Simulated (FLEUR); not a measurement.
Worked example: self-consistent single point of Mn₃Ge (Fm-3m, 4 atoms in the cell) in FLEUR.

Method: LDA (Vosko-Wilk-Nusair), all-electron FLAPW (FLEUR), scalar-relativistic valence run with FLEUR.

The change in words: lattice scaled by 0.98. Reference geometry:
```xyz
4
Lattice="0.0000 2.8824 2.8824 2.8824 0.0000 2.8824 2.8824 2.8824 0.0000" Properties=species:S:1:pos:R:3 pbc="T T T"
Mn     1.4412     1.4412     1.4412
Mn     4.3237     4.3237     4.3237
Mn     2.8824     2.8824     2.8824
Ge     0.0000     0.0000     0.0000
```
Moments meant for the start (each program seeds them in its own way; μB, in the order of the atoms Mn Mn Mn Ge): 4.0 4.0 4.0 0.0.

Reference input (self-consistent single point, DFT, LDA (Vosko-Wilk-Nusair), all-electron FLAPW (FLEUR), scalar-relativistic valence): Kmax = 3.6 1/bohr; GmaxXC = 12.6 1/bohr; xcFunctional = vwn; jspins = 2; l_soc = F; mode = hist; fermiSmearingEnergy = 0.00367493 Htr; mesh (inpgen div1-3) = 7 7 7; inpgen gamma flag = false; Gmax = 12.6 1/bohr; numbands = 0; maxIterBroyd = 99. This run's input differs from it in these lines:

```diff
@@ -3,5 +3,5 @@
 &input film=f /
-0.0000000000 5.4470127220 5.4470127220
-5.4470127220 0.0000000000 5.4470127220
-5.4470127220 5.4470127220 0.0000000000
+-0.0000000000 5.3380719007 5.3380719007
+5.3380719007 0.0000000000 5.3380719007
+5.3380719007 5.3380719007 -0.0000000000
 1.0
@@ -46,5 +46,5 @@
          <bravaisMatrix>
-            <row-1>    0.0000000000000000     5.4470127220000002     5.4470127220000002</row-1>
-            <row-2>    5.4470127220000002     0.0000000000000000     5.4470127220000002</row-2>
-            <row-3>    5.4470127220000002     5.4470127220000002     0.0000000000000000</row-3>
+            <row-1>    0.0000000000000000     5.3380719007000001     5.3380719007000001</row-1>
+            <row-2>    5.3380719007000001     0.0000000000000000     5.3380719007000001</row-2>
+            <row-3>    5.3380719007000001     5.3380719007000001     0.0000000000000000</row-3>
          </bravaisMatrix>
```

Output (repeated stretches shortened):

```
 Iteration:     1   Distance:      35.92242758 me/bohr^3
 Iteration:     2   Distance:      34.57792045 me/bohr^3
 Iteration:     3   Distance:      31.45288999 me/bohr^3
 Iteration:     4   Distance:      13.57815941 me/bohr^3
 Iteration:     5   Distance:      14.07507972 me/bohr^3
   [... 38 lines left out ...]
 Iteration:    44   Distance:       0.00013382 me/bohr^3
 Iteration:    45   Distance:       0.00004005 me/bohr^3
 Iteration:    46   Distance:       0.00001895 me/bohr^3
 Iteration:    47   Distance:       0.00000454 me/bohr^3
 Run finished successfully
 Stop message:
   Structural relaxation: Done

[file out, last iteration]
             iter=     48
[...]
          total density-effective poten   -8.8536470229E+03
          total charge density-energy d   -2.2748005213E+02
 Updated energy parameters for spin:           1
 Updated energy parameters for spin:           2
[...]
 fermi energy and band-weighting factors:

[...]
FERMIE:
          first approx. to ef    (T=0)  :   0.443160 htr   (energy of the highest occ. eigenvalue)
          number of occ. states  (T=0)  :       1164
          first approx. to seigv (T=0)  : -34.139937 htr
          sum of weights of occ. states :  59.032070
          sum of semicore charge        :   0.000000 e
FERHIS:  Fermi-Energy by histogram:
          bandgap                     :   0.000261 htr
   [... lines left out ...]
          charge neutrality (T=0)     :   0.032070    (zero if the highest occ. eigenvalue is "entirely" occupied)
     EF_NEWTON:  Adjust Fermi-Energy by Newton-Method.
 Direct bandgap for spin            1 :    5.6505629348055364E-003  Htr
 Direct bandgap for spin            2 :    8.1054308667104502E-003  Htr
 ---->    free energy=                     -5565.8693680969 htr
   [... lines left out ...]
 TOTAL FORCE FOR ATOM TYPE=  1  X=  2.669   Y=  2.669   Z=  2.669
                       FX_TOT= 0.000000 FY_TOT= 0.000000 FZ_TOT= 0.000000
 TOTAL FORCE FOR ATOM TYPE=  2  X=  5.338   Y=  5.338   Z=  5.338
                       FX_TOT= 0.000000 FY_TOT= 0.000000 FZ_TOT= 0.000000
 TOTAL FORCE FOR ATOM TYPE=  3  X=  0.000   Y=  0.000   Z=  0.000
                       FX_TOT= 0.000000 FY_TOT= 0.000000 FZ_TOT= 0.000000
 Structural relaxation: Done
```

The run converged in 47 iterations. FLEUR gives forces in its relaxation mode, with a further iteration, so its stop message speaks of a relaxation. Against the reference run the free energy falls by 52.7 meV/atom and the size of the net moment goes from 0.28 to 0.31 μB/atom.

The starting cell comes from a database of computed structures (which also holds hypothetical and non-ambient phases and stackings), without a prior relaxation at this level. For this run, on top of that: lattice scaled by 0.98. From the parallel start both runs end ferrimagnetic: the site moments (Mn Mn Mn) are -0.75, -0.75 and 2.50 μB in the reference and -0.52, -0.52 and 2.22 μB here. So each Mn moment shrinks on compression, and the net moment grows only because the opposed moments cancel less. Other orders were not searched systematically. Values depend on the basis (sphere radii, cutoffs, local orbitals), which need not be converged. The log's line on a gap gives a spacing of levels on this mesh, which the program prints for metals too.

Cost on one core of a shared machine: roughly 3 min.
